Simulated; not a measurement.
**By hand: formation energy of the neutral 4 F_H + 4 H_F in NaMgH2F (Pnma)**

This concerns the formation energy of the neutral 4 F_H + 4 H_F in NaMgH2F (Pnma). Reaction: 4 NaMgH2F (Pnma) → cell A.

A: a supercell of 20 sites of NaMgH2F (Pnma) with H on a F site (2 Mg at 2.01–2.03 Å and 2 Na at 2.32–2.42 Å); H on a F site (2 Mg at 2.01 Å and 2 Na at 2.31–2.45 Å); H on a F site (2 Mg at 2.01–2.03 Å and 2 Na at 2.29–2.44 Å); H on a F site (2 Mg at 2.01 Å and 2 Na at 2.33–2.43 Å) and more; the closest two of these centres are 2.8 Å apart, the farthest 5.3 Å; the host is a structure built by hand that this text hasn't matched to a measured one; spin state with PBE: run without spin.

Method: PAW, neutral cells at 0 K with nuclei at rest, on structures from PBE. The program runs with its default PAW set. Other levels take these structures. The host's lattice is relaxed with PBE, and cell A is held at it with only its atoms relaxed, so its energy could fall further if its lattice were freed too. At other levels both solids can be strained. Larger cells are relaxed from a start prepared with the learned potential CHGNet till forces fall under 0.03 eV/Å, which some starts already meet. A dispersion term (D3(BJ), or D4 for r2SCAN) was computed beside these levels and is taken off wherever the name lacks it. The cell is small for its defects, so this is an ordered compound on the host's lattice rather than an isolated defect.

Total energies of the cells in eV, at zero smearing width. They compare only within one column; the weights balance every element.

```
cell                      atoms  weight        r2SCAN
------------------------  -----  ------  ------------
A: NaMgH2F:4 F_H + 4 H_F     20      +1  -17042.07702
NaMgH2F (Pnma)               20      −1  -17042.02986
```

r2SCAN: (-17042.07702) − (-17042.02986) = -0.047 eV.
